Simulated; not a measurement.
Base system: Mo in the bcc (W type) structure (space group Im-3m, No. 229; a = 3.1612 Å; relaxed with 0.1 eV smearing). Axes: x, y, z lie along the cube axes.

(Cell as relaxed with PBE.)

Levels (PAW, earlier PAW set): PBE (420 eV, spin-orbit coupling left out); r2SCAN (500 eV, no spin-orbit coupling).

Each level relaxes its own structure.

```csv
base,PBE,r2SCAN
volume per atom,15.79 Å³,15.65 Å³
lattice parameter a,3.161 Å,3.151 Å
band gap,zero,zero
```

Now apply this change: compressive biaxial strain of 1.29 % in the plane normal to [110], as in epitaxy on a mismatched substrate; the out-of-plane cell vector and the atoms relax.

| quantity | PBE | r2SCAN |
|---|---|---|
| mean in-plane stress (compression positive) | +5.9 GPa | [?] |
| ratio −ε⊥/ε∥ | 0.91 | [?] |

Task: Given the PBE results, estimate those of r2SCAN.

Result: 
- mean in-plane stress (compression positive), r2SCAN: +6.2 GPa
- ratio −ε⊥/ε∥, r2SCAN: 0.90

PBE's in-plane stress lies 0.36 GPa below r2SCAN's. Neither level is exact; r2SCAN is the comparison here, not a measurement.

Stability against distortions was not tested. All final runs are without spin polarisation.
